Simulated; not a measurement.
**Input and output of a self-consistent single point for CaSi₂ (P-3m1, 3 atoms in the cell) (unnamed code)**

Method of the run: PBEsol, default PAW files made with PBE (plane waves; the unnamed code).

This input was run:

Unnamed-code input:
```yaml
# CaSi2
crystal:
  lattice:
    - [3.85000000, 0.00000000, 0.00000000]
    - [-1.92500000, 3.33419800, 0.00000000]
    - [0.00000000, 0.00000000, 5.20000000]
  atoms:
    - { symbol: Ca, position_ang: [0.00000000, 0.00000000, 0.00000000] }
    - { symbol: Si, position_ang: [-0.00000192, 2.22279978, 2.08000000] }
    - { symbol: Si, position_ang: [1.92500193, 1.11139822, 3.12000000] }
kpoints:
  mp_grid: { grid: [7, 7, 5] }
hamiltonian:
  xc: pbesol
  pseudopotentials: { kind: paw }
scf:
  occupations: { method: fermi_dirac, width: 0.136 }
output:
  forces: true
  eigenvalues: true
  stress: true
```

Output (repeated stretches shortened):

```
WARN the atoms were moved onto the symmetric positions of the space group found under crystal.symmetry.tolerance 1.0e-5 (fractional …
WARN basis.ecutwfc = 420 eV, the default
WARN dft: RAYON_NUM_THREADS=1 ignored (pool sized by the plan → 1); use --threads N
Pseudopotentials: kind: paw
Pseudopotential: Ca, paw, valence charge 10
Pseudopotential: Si, paw, valence charge 4
Crystal: 3 atoms, lattice volume = 66.751 Å³
Basis set: ecut = 420 eV, 1301 PW (Γ), exchange–correlation on 54×54×72 points (8 copies of the dense FFT grid, shifted against one another)
Bands: 13, of which v1, the nominal top of the filled ones, is band 9 counted from 1 (8 counted from 0)
Symmetry: 12 space group operations
Space group: P-3m1 (ITA 164), of the structure as read, at distance tolerance 4.1e-5 Å
k-points: 32 of 245
PAW frozen core: Ca, regenerated for the run's functional, and the local potential with it
PAW frozen core: Si, regenerated for the run's functional, and the local potential with it
Initial density: superposition of atomic densities (neutral atoms: chi_scale 0, normalization atom), corrected by the library's trained network
Initial wavefunctions: pseudopotential atomic-orbital guess
Eigensolver: davidson
Functional: x = pbesol(κ = 0.804, μ = 0.12345679012345678), c = pbesol(β = 0.046)
SCF iter   1: F=—  HF=-3037.821987 eV  |F-HF|=—  |Δ(HF+E_count)|=         —  Δρ=5.16e-3  dr2=2.26e-2  ethr=1.77e-3  ⟨swp⟩=7.4  Hψ=3007  notcnv=0
all-band conjugate gradients solve this SCF's bands
preconditioner: auto → none
SCF iter   2: F=—  HF=-3037.818607 eV  |F-HF|=—  |Δ(HF+E_count)|=   3.38e-3  Δρ=3.17e-3  dr2=9.50e-3  ethr=1.26e-4  ⟨swp⟩=1.0  Hψ=672  notcnv=0
SCF iter   3: F=—  HF=-3037.817106 eV  |F-HF|=—  |Δ(HF+E_count)|=   1.50e-3  Δρ=7.90e-4  dr2=1.59e-3  ethr=5.28e-5  ⟨swp⟩=2.0  Hψ=563  notcnv=0
SCF iter   4: F=—  HF=-3037.816616 eV  |F-HF|=—  |Δ(HF+E_count)|=   4.90e-4  Δρ=2.10e-4  dr2=4.36e-5  ethr=8.81e-6  ⟨swp⟩=2.0  Hψ=528  notcnv=0
SCF iter   5: F=—  HF=-3037.816613 eV  |F-HF|=—  |Δ(HF+E_count)|=   2.35e-6  Δρ=7.18e-5  dr2=1.04e-5  ethr=2.42e-7  ⟨swp⟩=2.5  Hψ=725  notcnv=0
SCF iter   6: F=—  HF=-3037.816611 eV  |F-HF|=—  |Δ(HF+E_count)|=   2.62e-6  Δρ=2.83e-5  dr2=1.95e-6  ethr=5.76e-8  ⟨swp⟩=2.2  Hψ=510  notcnv=0
SCF iter   7: F=-3037.816610 eV  HF=-3037.816610 eV  |F-HF|=3.52e-8  |Δ(HF+E_count)|=   6.04e-7  Δρ=5.00e-6  dr2=3.96e-8  ethr=5.56e-10  ⟨swp⟩=3.4  Hψ=1660  notcnv=0
the search or the solves at the SCF's close seem to have found levels that the self-consistency loop had missed (the run counts 1) …
SCF 1 converged in 7 iterations: F = -3037.816610 eV  dr2 = 3.96e-8
SCF converged after 7 iterations
Free energy (F): -3037.816610 eV
Harris-Foulkes:  -3037.816610 eV  (|F-HF|=3.52e-8)
Internal energy: -3037.789720 eV  (E = F + TS)
E sigma→0 (E₀):  -3037.803165 eV
Entropy (-TS):   -0.026890 eV (-8.963 meV/atom)
Fermi energy:    7.655345 eV
--- Per-component energies (eV) ---
  E_band       = -126.881822
  E_kinetic    = 356.708187
  E_local      = -821.207939  (includes V_loc(G=0)·N_el)
  E_nonlocal   = 116.245924
  E_hartree    = 277.098435
  E_xc         = -244.815623
  E_vxc        = -263.486495  (∫ρ·V_xc dr)
  E_paw        = -1834.211114  (= ΣΔE_a)
  E_vpaw       = -69.333686  (= ΣTr[D̂ρ^β])
  E_aug_tail   = 0.000008  (compensation charges beyond the density's cutoff)
  E_ewald      = -887.789513
  E_core_change = 0.181916  (= ΣΔE_core)
  E_smearing   = -0.026890  (= −TS)
  E_closure    = 0.000000  (closes the sum)
  Σ components = -3037.816610   (vs F -3037.816610, Δ=0.00e0)
--- Forces (eV/Å), atoms counted from 1 ---
  atom   1  Ca    -0.00000000    -0.00000000     0.00000000
  atom   2  Si    -0.00000000     0.00000000     0.89134214
  atom   3  Si     0.00000000    -0.00000000    -0.89134214
  max |Σ_I F_I| component: 1.11e-16 eV/Å
--- Stress (GPa, compression-positive) ---
       -1.558756       0.000000      -0.000000
        0.000000      -1.558756       0.000000
       -0.000000       0.000000      -5.998852
  P = ⅓ Tr σ = -3.0388 GPa (-30.388 kbar)
  The stress holds the Pulay correction. Without it, at fixed plane waves, as pw.x and ABINIT print it: P = -3.0542 GPa
--- Band table (eV; the first three rows and the last of 32) ---
  k-point 0: bands = ["-33.6684", "-14.8470", "-14.6955", "-14.6955", "-3.6726", "3.0341", "5.0361", "6.6452", "6.6452", "9.4657", "10.0720", "10.0720", "10.6063"]
  k-point 1: bands = ["-33.6684", "-14.8505", "-14.6954", "-14.6954", "-3.5793", "2.2468", "6.1480", "6.7410", "6.7410", "9.3812", "9.3812", "9.5081", "10.5056"]
  k-point 2: bands = ["-33.6683", "-14.8562", "-14.6952", "-14.6952", "-3.4127", "1.4502", "6.9328", "6.9328", "7.9507", "8.8045", "8.8045", "9.5642", "9.6351"]
  k-point 31: bands = ["-33.6548", "-14.8222", "-14.8113", "-14.7736", "-0.9082", "0.3860", "3.2771", "4.5009", "5.4015", "8.2574", "9.8003", "10.1264", "11.1615"]
```

The run converged in 7 iterations.

The starting cell comes from a database of published, mostly measured structures (it also holds non-ambient and calculated ones), without a prior relaxation at this level. With a pressure of about -3 GPa the cell is away from its equilibrium volume at this level. The unnamed code's pressure includes its estimate of the finite-basis (Pulay) stress.
